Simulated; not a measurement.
Start from Ag in the fcc (Cu type) structure (space group Fm-3m, No. 225; relaxed with 0.1 eV smearing).

```
CELL_PARAMETERS angstrom
      0.00000     2.05214     2.05214
      2.05214     0.00000     2.05214
      2.05214     2.05214     0.00000
ATOMIC_POSITIONS crystal
  Ag 0.00000 0.00000 0.00000
```

Cartesian axes are those of the cell as printed.

All numbers come from plane-wave PAW DFT at the r2SCAN level (unnamed code 500 eV), without spin-orbit coupling.

Strains are applied to the cell and any free atomic positions relax; under biaxial strain the out-of-plane vector relaxes too.

One change was made to it. Results:

```tsv
quantity	base	after
energy relative to the base (free energy F)	0 meV/atom	+0.3 meV/atom
shortest interatomic distance	2.902 Å	2.890 Å
```

**Question.** Which of these changes matches the shifts?
(A) biaxial strain −2.50 %, plane normal [111], relaxed out of plane
(B) biaxial strain −1.67 %, plane normal [111], relaxed out of plane
(C) biaxial strain −1.25 %, plane normal [111], relaxed out of plane
(D) biaxial strain −0.83 %, plane normal [111], relaxed out of plane
(E) biaxial strain −0.42 %, plane normal [111], relaxed out of plane

**Answer.** E, biaxial strain −0.42 %, plane normal [111], relaxed out of plane. For comparison, the shortest interatomic distance in the other runs: biaxial strain −2.50 %, plane normal [111], relaxed out of plane gives 2.830 Å; biaxial strain −0.83 %, plane normal [111], relaxed out of plane gives 2.878 Å; biaxial strain −1.67 %, plane normal [111], relaxed out of plane gives 2.854 Å; biaxial strain −1.25 %, plane normal [111], relaxed out of plane gives 2.866 Å.

Stability against distortions was not tested.
